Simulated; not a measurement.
A thermal frame of MgO (rock salt), cell Mg32O32, with the crystal as the starting point [in the run: it stayed crystalline; mean temperature 2816 K (target 2850 K); density 3.17 g/cm³, volume +13 % from the start crystal's; mean pressure 1.5 GPa against a target of 0; under uneven stress (diagonal components 0.7 GPa apart)], from MD with r2SCAN at 2850 K. Method: r2SCAN (plane waves, PAW).

```yaml
plane_wave_cutoff: 500 eV
k-points: Γ only
Fermi-Dirac width: 0.246 eV
spin: not polarised; no spin-orbit coupling
```

A check of the k-sampling: on the last frame of the same run a denser mesh moved the r2SCAN forces by 0.008 eV/Å rms, the static pressure by 0.02 GPa and the free energy by -7 meV/atom.

```
CELL_PARAMETERS angstrom
      8.77520     0.00000     0.00000
      0.00000     8.77520     0.00000
      0.00000     0.00000     8.77520
ATOMIC_POSITIONS crystal
  O  0.26492 0.98836 0.98348
  O  0.20468 0.23416 0.24598
  O  0.00223 0.96127 0.22050
  O  0.00955 0.24228 0.99238
  Mg 0.97084 0.95675 0.99519
  Mg 0.98133 0.22530 0.25885
  Mg 0.22766 0.96688 0.27224
  Mg 0.24388 0.23502 0.00254
  O  0.23880 0.00191 0.52466
  O  0.24581 0.23455 0.77918
  O  0.95439 0.99339 0.78425
  O  0.98092 0.23072 0.55640
  Mg 0.99808 0.95337 0.54805
  Mg 0.02001 0.25824 0.76140
  Mg 0.24932 0.98745 0.75612
  Mg 0.23286 0.23729 0.46817
  O  0.22604 0.51803 0.01591
  O  0.27028 0.72195 0.26263
  O  0.97618 0.49565 0.30340
  O  0.99293 0.71470 0.00532
  Mg 0.97529 0.46504 0.01344
  Mg 0.00131 0.74120 0.24762
  Mg 0.25351 0.49105 0.27110
  Mg 0.22010 0.74771 0.01115
  O  0.24434 0.49689 0.49542
  O  0.22515 0.71428 0.75332
  O  0.01058 0.46937 0.77815
  O  0.04171 0.76360 0.51163
  Mg 0.00614 0.49795 0.52325
  Mg 0.01240 0.70896 0.76227
  Mg 0.26266 0.47079 0.78267
  Mg 0.26022 0.72155 0.53317
  O  0.71376 0.00148 0.02831
  O  0.74401 0.27329 0.24988
  O  0.44233 0.96482 0.28238
  O  0.47066 0.25408 0.02844
  Mg 0.47741 0.95530 0.01624
  Mg 0.49965 0.25423 0.26032
  Mg 0.78002 0.97233 0.26402
  Mg 0.66928 0.24487 0.04836
  O  0.77471 0.00176 0.50938
  O  0.68510 0.27251 0.78520
  O  0.49396 0.03443 0.78954
  O  0.47737 0.25368 0.47657
  Mg 0.46517 0.02321 0.54377
  Mg 0.46683 0.22424 0.78498
  Mg 0.72817 0.03960 0.77474
  Mg 0.76103 0.29395 0.49359
  O  0.73915 0.48693 0.99949
  O  0.75004 0.75606 0.22408
  O  0.50565 0.47885 0.24248
  O  0.48965 0.74730 0.98384
  Mg 0.53009 0.50431 0.03832
  Mg 0.51146 0.76963 0.20366
  Mg 0.76803 0.49810 0.24815
  Mg 0.75732 0.73880 0.96903
  O  0.73811 0.52721 0.53948
  O  0.72448 0.75699 0.75205
  O  0.47196 0.49597 0.75109
  O  0.51620 0.71173 0.53909
  Mg 0.47845 0.49012 0.51015
  Mg 0.49422 0.71404 0.75950
  Mg 0.70307 0.51856 0.77368
  Mg 0.75097 0.75814 0.51086
```

Task: Give the forces on all atoms (eV/Å), the static pressure (no kinetic part), the Kohn-Sham gap at the supercell's Γ point.

Result: 
| atom | Fx Fy Fz |
|---|---|
| O1 | -2.173 -1.417 0.975 |
| O2 | 0.933 0.173 1.228 |
| O3 | -0.149 1.177 1.083 |
| O4 | -0.708 -0.286 1.717 |
| Mg5 | 0.558 2.422 0.433 |
| Mg6 | 0.639 0.521 -1.525 |
| Mg7 | 0.436 0.319 -0.217 |
| Mg8 | -1.168 -0.307 1.833 |
| O9 | -0.182 0.035 0.361 |
| O10 | 0.257 0.378 -1.312 |
| O11 | 1.527 -1.000 -1.402 |
| O12 | 0.471 1.063 -3.877 |
| Mg13 | -0.917 5.342 1.234 |
| Mg14 | -0.935 -1.816 1.977 |
| Mg15 | -0.516 0.587 1.379 |
| Mg16 | -0.038 0.231 1.654 |
| O17 | 0.646 -1.614 0.506 |
| O18 | -1.741 1.084 -0.703 |
| O19 | 0.745 -0.015 -1.738 |
| O20 | -1.182 1.529 -0.267 |
| Mg21 | 1.840 0.171 -1.347 |
| Mg22 | 0.253 -1.752 0.697 |
| Mg23 | -0.385 0.751 -2.180 |
| Mg24 | 1.566 -1.563 -0.368 |
| O25 | -0.165 -1.501 0.613 |
| O26 | 2.062 1.797 0.796 |
| O27 | -0.450 2.986 -1.634 |
| O28 | -2.195 -4.164 -0.488 |
| Mg29 | 0.034 -0.159 0.597 |
| Mg30 | -1.056 -0.193 0.333 |
| Mg31 | -2.061 1.054 0.654 |
| Mg32 | 0.838 0.364 -1.749 |
| O33 | 0.615 -0.204 0.244 |
| O34 | 0.664 -1.359 1.734 |
| O35 | 2.749 1.568 -1.001 |
| O36 | -2.079 0.272 0.401 |
| Mg37 | 0.557 4.005 -1.242 |
| Mg38 | -1.445 -0.819 0.487 |
| Mg39 | -1.360 0.692 -0.085 |
| Mg40 | 5.371 -1.334 -3.952 |
| O41 | -0.919 -1.154 -1.379 |
| O42 | 1.306 -0.764 -0.637 |
| O43 | -0.013 -6.463 -2.607 |
| O44 | -0.098 -0.549 1.346 |
| Mg45 | 1.454 -0.648 -2.138 |
| Mg46 | 0.839 6.300 0.319 |
| Mg47 | 0.441 0.019 -0.113 |
| Mg48 | -0.724 -1.261 1.825 |
| O49 | 0.942 1.411 1.092 |
| O50 | -0.177 -1.413 0.987 |
| O51 | 0.059 1.051 2.275 |
| O52 | 0.946 -2.051 0.800 |
| Mg53 | -3.860 -0.005 -2.368 |
| Mg54 | -0.733 -1.983 3.820 |
| Mg55 | -1.999 1.330 0.529 |
| Mg56 | -0.460 0.802 2.009 |
| O57 | 1.606 -2.017 -1.378 |
| O58 | 1.195 -0.932 1.118 |
| O59 | 1.142 -0.631 0.908 |
| O60 | -2.079 2.189 -0.968 |
| Mg61 | 1.053 0.111 0.145 |
| Mg62 | -0.860 1.424 -0.407 |
| Mg63 | 1.030 -3.204 -2.081 |
| Mg64 | -1.946 -0.577 1.052 |
- static pressure (no kinetic part) = -2.49 GPa
- Kohn-Sham gap at the supercell's Γ point = 3.02 eV
